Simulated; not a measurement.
The parent structure is ZrC in the rock salt structure (space group Fm-3m, No. 225; a = 4.709 Å; relaxed with 0.1 eV smearing). Axes: x, y, z lie along the cube axes.

Level of theory: PBE, PAW, cutoff 420 eV, no SOC.

One thing is altered: biaxial strain −2.00 %, plane normal [001], relaxed out of plane (Cartesian); in-plane vectors clamped, the third vector and the atoms free.

Question: Estimate the effect on the energy relative to the base, ratio −ε⊥/ε∥ and in-plane stress.

Answer: The energy rises by 18 meV/atom; the ratio −ε⊥/ε∥ amounts to 0.47; the mean in-plane stress (compression positive) comes out as +11.6 GPa.

Whether these cells are dynamically stable was not tested. All final runs are without spin polarisation.
